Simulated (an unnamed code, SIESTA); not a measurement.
## Code comparison for WSi2 (I4/mmm, 3 atoms in the cell)

Self-consistent single point.

```
WSi2
1.0
   -1.61078     1.61078     3.92909
    1.61078    -1.61078     3.92909
    1.61078     1.61078    -3.92909
Si W
2 1
Direct
  0.66500   0.66500   0.00000
  0.33500   0.33500   0.00000
  0.00000   0.00000   0.00000
```

Shared settings, as the unnamed code writes them: kpoints.mp_grid.grid = 10 10 10; magnetization.spin_orbit = true; scf.occupations.method = fermi_dirac; scf.occupations.width = 0.136 eV. Potentials and cutoffs stand in the table.

```csv
code,model,pressure without Pulay correction (GPa),largest force (eV/Å),cutoff
unnamed code,"PBE with spin-orbit coupling, default PAW files",1.37,0.106,default
SIESTA,"GGA PBE with spin-orbit coupling, numerical atomic orbitals DZP, PseudoDojo PBE fully relativistic norm-conserving potentials (rewritten from UPF to PSML)",–,0.142,grid 350 Ry
```

A dash marks a value that a program does not give, or that is left out as unsure.

The spread over the programs that give each value: largest force within 0.036 eV/Å.

SIESTA uses small atom-centred bases, whose incompleteness enters pressures, forces and empty levels differently from a plane-wave cutoff.

The starting cell has typed, rounded lattice constants, without a prior relaxation at this level. Its lattice was rescaled by a random factor within 2.5 % of one.

Left out of this page: FLEUR (not drawn, or without a comparable value).

Keys are those of the unnamed code.
